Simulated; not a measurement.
We consider ZrAu₂ (I4/mmm, No. 139; cell taken from a computed entry), described by r²SCAN+rVV10 (PAW).

Run with plane-wave cutoff 560 eV, 22×22×22 k mesh, Fermi–Dirac smearing 0.05 eV, scalar-relativistic PAW data made under PBE.

Computed at the level's own relaxed cell.

Q: What does this level give for the lattice constant a and c axis length?

A: 
- lattice constant a = 3.558 Å
- c axis length = 8.766 Å

The run finds no gap.

Note: the relaxation could not lower the start's symmetry, so the cell can be a saddle point above a distorted one.

Spin–orbit coupling is not included; it can shift volumes and moduli of such heavy elements.

Computed values are for the static lattice.

Computing time: very roughly 21 core-minutes.
